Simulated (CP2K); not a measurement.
Input and output of a self-consistent single point for NaF (I4mm, 2 atoms in the cell) (CP2K).

Method: PBE, GPW, DZVP-MOLOPT-SR-GTH basis, GTH-PBE potentials (GTH_POTENTIALS) run with CP2K.

The change in words: 1 x 1 x 1 supercell, one F atom moved by 0.02 angstrom along a cubic axis of the rock-salt cell (not the Cartesian z of the input). Reference geometry:
```
NaF
1.0
    3.28373     0.00000     0.00000
    1.64186     2.84379     0.00000
    1.64186     0.94793     2.68115
Na F
1 1
Direct
  0.00000   0.00000   0.00000
  0.50000   0.50000   0.50000
```

Reference input (self-consistent single point, DFT PBE, GPW, DZVP-MOLOPT-SR-GTH basis, GTH-PBE potentials (GTH_POTENTIALS)): CUTOFF = 950 Ry; REL_CUTOFF = 50 Ry; SMEAR/METHOD = FERMI_DIRAC; ELECTRONIC_TEMPERATURE = 116.05 K; KPOINTS/SCHEME = MONKHORST-PACK 4 4 4; GAMMA_CENTERED = T; XC_FUNCTIONAL = PBE; Na/BASIS_SET = DZVP-MOLOPT-SR-GTH-q9; Na/POTENTIAL = GTH-PBE-q9; F/BASIS_SET = DZVP-MOLOPT-SR-GTH-q7; F/POTENTIAL = GTH-PBE-q7; METHOD = GPW. This run's input differs from it in these lines:

```diff
@@ -69,3 +69,3 @@
       Na       0.00000000     0.00000000     0.00000000
-      F        3.28372600     1.89586000     1.34057550
+      F        3.29786901     1.90402547     1.32902778
     &END COORD
```

The program printed (abridged):

```
 SCF WAVEFUNCTION OPTIMIZATION

  Step     Update method      Time    Convergence         Total energy    Change
     1 NoMix/Diag. 0.20E+00      -     1.97486310       -72.1910981383 -7.22E+01
     2 Broy./Diag. 0.20E+00      -     0.05375262       -70.1784482932  2.01E+00
     3 Broy./Diag. 0.20E+00      -     0.05953683       -71.4082614054 -1.23E+00
     4 Broy./Diag. 0.20E+00      -     0.01777671       -72.1442468298 -7.36E-01
     5 Broy./Diag. 0.20E+00      -     0.01197797       -72.0588671426  8.54E-02
     6 Broy./Diag. 0.20E+00      -     0.00265392       -72.2038041687 -1.45E-01
   [... 3 lines left out ...]
    10 Broy./Diag. 0.20E+00      -     0.00000845       -72.1835652308 -2.49E-05
    11 Broy./Diag. 0.20E+00      -     0.00000686       -72.1835047685  6.05E-05
    12 Broy./Diag. 0.20E+00      -     0.00000113       -72.1835121512 -7.38E-06
    13 Broy./Diag. 0.20E+00      -     0.00000003       -72.1835096084  2.54E-06
  *** SCF run converged in    13 steps ***

  Overlap energy of the core charge distribution:               0.00000000000000
  Self energy of the core charge distribution:               -191.25508902060804
  Core Hamiltonian energy:                                     52.65208743866744
  Hartree energy:                                              78.38867103271939
  Exchange-correlation energy:                                -11.96917905918877
  Electronic entropic energy:                                  -0.00000000000000
  Fermi energy:                                                 0.10434223920299

  Total energy:                                               -72.18350960840996
  Total energy (extrapolated to T->0):                        -72.18350960840996

   [... lines left out ...]

 STRESS| Analytical stress tensor [bar]
 STRESS|                        x                   y                   z
 STRESS|      x        1.70274713999E+04   3.67183480615E+02  -3.47350016216E+01
 STRESS|      y        3.67183480615E+02   1.66040510153E+04  -1.99709769071E+01
 STRESS|      z       -3.47350016216E+01  -1.99709769071E+01   1.66180190541E+04
 STRESS| 1/3 Trace                                             1.67498471564E+04
```

The run converged in 13 iterations. Against the reference run the free energy stays essentially unchanged (within 1 meV/atom), the pressure stays at 1.67 GPa, the largest force goes from 0.000 to 0.050 eV/Å and the gap on the mesh stays at 6.389 eV.

The starting cell has typed, rounded lattice constants, without a prior relaxation at this level. Its lattice was rescaled by up to half a per cent. For this run, on top of that: 1 x 1 x 1 supercell, one F atom moved by 0.02 angstrom along a cubic axis. Values carry the incompleteness of an atom-centred basis.
